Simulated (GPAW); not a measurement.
Band structure of the (001) slab of Bi (cut from a parent of space group no. 166; 6 atoms in the cell).

```yaml
crystal:
  lattice:
    - [4.48175, 0.00000, 0.00000]
    - [-2.24087, 3.88131, 0.00000]
    - [0.00000, 0.00000, 25.50380]
  atoms:
    - { symbol: Bi, position: [0.66667, 0.33333, 0.31368] }
    - { symbol: Bi, position: [0.00000, 0.00000, 0.37630] }
    - { symbol: Bi, position: [0.33333, 0.66667, 0.46869] }
    - { symbol: Bi, position: [0.66667, 0.33333, 0.53131] }
    - { symbol: Bi, position: [0.00000, 0.00000, 0.62370] }
    - { symbol: Bi, position: [0.33333, 0.66667, 0.68632] }
```

Level of theory: PBE, GPAW PAW datasets PBE (gpaw-data 1.0.1) (plane waves; GPAW).

Settings: mode = pw; ecut = 600 eV; xc = PBE; kpts = 5 5 1; mesh shift (steps) = 0 0 0; occupations.name = fermi-dirac; occupations.width = 0.1 eV; nbands = -14; convergence.density = 1e-05 e/electron; symmetry.symmorphic = false; symmetry.tolerance = 0.0005; maxiter = 100; bandpath_npoints = 40.

The starting cell has typed, rounded lattice constants, without a prior relaxation at this level. The slab is cut from that crystal, and its faces are unrelaxed. Its lattice was rescaled in the plane by a random factor within 2.5 % of one. Spin-orbit coupling is off.

Levels in eV from the Fermi level, bands 42 to 49:
| point | 42 | 43 | 44 | 45 | 46 | 47 | 48 | 49 |
|---|---|---|---|---|---|---|---|---|
| Γ | -0.71 | -0.49 | -0.49 | -0.23 | -0.20 | 1.26 | 1.26 | 1.41 |
| M | -2.01 | -1.76 | -1.37 | -0.82 | 0.48 | 1.33 | 1.80 | 1.89 |
| K | -2.49 | -1.40 | -1.40 | -1.33 | 1.41 | 1.41 | 1.58 | 3.06 |

Bands cross the Fermi level along this path, so the cell is metallic at this level.
